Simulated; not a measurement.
System: Se vacancy in BeSe (F-43m) (charge state +2). The step: a nearby Se atom hops onto the vacant site; the atom moves 3.69 Å along (0.00, -0.50, -0.50) of the unit cell; the moving atom starts with neighbours Be at 2.15, 2 Be at 2.25, Be at 2.27 Å and ends with Be at 2.15, 2 Be at 2.25, Be at 2.27 Å. DFT values are from the program (plane-wave PAW, 420 eV unless said) in a cell of 64 host sites, spin-restricted, static, with no finite-size correction. The charge state is imposed; whether it is stable for some Fermi level was not computed. Forms of the defect that were not tried may lie lower. For the PBE band: the program found a first-order saddle point.

```json
[
 {"Level": "CHGNet universal potential (has no charge state), its own band", "Forward barrier (eV)": "1.37", "Cost of the band or of the saddle's single point": "-"},
 {"Level": "PBE, the Γ point alone, band relaxed", "Forward barrier (eV)": "1.91", "Cost of the band or of the saddle's single point": "about 30 core-minutes (a rough figure)"},
 {"Level": "PBE, a 2×2×2 k-point mesh shifted by half a step, same geometries", "Forward barrier (eV)": "2.19", "Cost of the band or of the saddle's single point": "about 5 core-minutes (a rough figure)"},
 {"Level": "r2SCAN at 500 eV, the Γ point alone, same geometries", "Forward barrier (eV)": "2.03", "Cost of the band or of the saddle's single point": "very roughly 100 core-seconds"}
]
```

The program is a first-principles code.
